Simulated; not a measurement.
Functionals compared on F on the 1x1 (111) surface of fluorite (cut with top plane F), one in a 2x2 cell, started at the site 'top Ca', in the program (plane waves, PAW). The structure was relaxed with PBE; the other rows are single points on it, each with its references at the same level. Cutoff 420 eV (500 eV for r2SCAN). The points keep PBE's geometry, so the relaxation of a polaron and the settling of charge on one site are left out. All four slab runs used the mesh 3x3x1.

Slab: 37 atoms, 8.0 Å thick at the start under the adsorbate (thin: gaps and levels are the slab's own); k 3x3x1, smearing 0.01 eV, dipole-corrected; 16 atoms held, the rest relaxed; held to the start's symmetry, so lower structures may exist; spin-polarised, ending with 1.0 μB a cell (one unpaired electron); orders that need a larger cell were not tried, no spin-orbit, no U, no dispersion correction. These notes are the PBE run's. The slab shows no gap on its mesh in PBE, RPBE and r2SCAN, but one of 1.3 eV in HSE06, so the HSE06 row differs from the others in its electronic state as well as in its functional. r2SCAN: The program's check for a lower electronic state was not made. HSE06: The program's check for a lower electronic state was not made. Adsorption energies are against ½ F2(g). A negative adsorption energy means that the adsorbate is more stable on the surface than in its reference.

```tsv
functional	adsorption energy (eV)
PBE	0.61
RPBE	0.66
r2SCAN	0.76
HSE06	0.83
```

The program is a quantum-chemistry and plane-wave code.
